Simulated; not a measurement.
Input:

End structure of the (31-41) surface of hcp Zn in its 1x1 cell, outermost plane spacing 0.10 Å in the ideal cut:

```
CELL_PARAMETERS angstrom
      5.72011     0.00000     0.00000
     -1.46048     8.50625     0.00000
      0.00000     0.00000    26.50000
ATOMIC_POSITIONS crystal
  Zn 0.52528 0.96126 0.32380
  Zn 0.72975 0.72800 0.31269
  Zn 0.85393 0.20843 0.34519
  Zn 0.05634 0.96203 0.32386
  Zn 0.16689 0.45218 0.37037
  Zn 0.35721 0.21575 0.34232
  Zn 0.46393 0.70608 0.39432
  Zn 0.66928 0.46071 0.36521
  Zn 0.79202 0.95682 0.41418
  Zn 0.99620 0.70656 0.39238
  Zn 0.10520 0.20734 0.44061
  Zn 0.29199 0.95914 0.41807
  Zn 0.41947 0.46611 0.46257
  Zn 0.60452 0.20890 0.43914
  Zn 0.73438 0.73213 0.48360
  Zn 0.91826 0.46652 0.46176
  Zn 0.81344 0.03661 0.51185
  Zn 0.23466 0.73514 0.48815
  Zn 0.12984 0.30523 0.53824
  Zn 0.31372 0.03962 0.51640
  Zn 0.44359 0.56285 0.56086
  Zn 0.62864 0.30564 0.53743
  Zn 0.75611 0.81261 0.58193
  Zn 0.94291 0.56441 0.55939
  Zn 0.05191 0.06519 0.60762
  Zn 0.25608 0.81493 0.58582
  Zn 0.37883 0.31105 0.63479
  Zn 0.58418 0.06567 0.60568
  Zn 0.69089 0.55600 0.65768
  Zn 0.88122 0.31957 0.62963
  Zn 0.99176 0.80972 0.67614
  Zn 0.19417 0.56332 0.65481
  Zn 0.31835 0.04375 0.68731
  Zn 0.52283 0.81049 0.67620
```

Set-up: 34 atoms, 10.2 Å thick at the start (thin: gaps and levels are the slab's own); mesh 7x5x1; 0.1 eV smearing; dipole correction on; single point; on the structure that PBE left under its start's symmetry; no spin, no spin-orbit, no U.

**Question.** What is the computed work function of the top face (r2SCAN, at the PBE geometry)?

**Answer.** 4.28 eV

**Question.** Estimate the surface energy (mean of both faces) that r2SCAN, at the PBE geometry returns for this input.

**Answer.** 0.88 J/m²
